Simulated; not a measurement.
SiC, thickness series

Take SiC in the zinc blende structure (space group F-43m, No. 216) as the base.

```yaml
crystal:
  lattice:
    - [0.00000, 2.17817, 2.17817]
    - [2.17817, 0.00000, 2.17817]
    - [2.17817, 2.17817, 0.00000]
  atoms:
    - { symbol: C, position: [0.75000, 0.75000, 0.75000] }
    - { symbol: Si, position: [0.00000, 0.00000, 0.00000] }
```

Cartesian axes are those of the cell as printed.

Free-standing slabs (2 atom(s) a layer) normal to [110] with 15 Å of vacuum; in-plane cell held at bulk.

Method: r2SCAN (plane waves to 500 eV, PAW, no spin-orbit coupling).

Notes on the quantities. layer's space group: with vacuum; excess energy per area of both faces: slab less bulk energy over the cell's area: twice a surface energy; uncertain by up to 0.07 J/m².

```tsv
change	band gap	layer's space group	gap character	thickness between the outermost nuclei	excess energy per area of both faces
base	1.71 eV	–	–	–	–
1 layer	0.16 eV	Pmm2 (No. 25)	direct at U	–	–
2 layers	2.60 eV	Pmn2_1 (No. 31)	indirect, k = (0.182, 3/8, 0) in the run's primitive reciprocal basis → Γ–X (85 % along)	1.45 Å	4.45 J/m²
3 layers	zero	Pmm2 (No. 25)	–	3.10 Å	6.7 J/m²
4 layers	0.94 eV	Pmn2_1 (No. 31)	indirect, Z–U (67 % along) → k = (0.455, 0, 0) in the run's primitive reciprocal basis	4.60 Å	6.26 J/m²
5 layers	0.26 eV	Pmm2 (No. 25)	indirect, U → X	6.15 Å	6.43 J/m²
6 layers	0.71 eV	Pmn2_1 (No. 31)	indirect, U → X	7.67 Å	6.36 J/m²
7 layers	0.25 eV	Pmm2 (No. 25)	indirect, U → X	9.22 Å	6.38 J/m²
```

Slab and bulk use different k-meshes, which limits the precision of the excess energy. No phonon test of stability was made. The final runs are not spin-polarised. The zero or small gap of SiC can change with the level of theory. Labels are those of the standard path for the cell's own space group.

The program is a code for electronic structure.
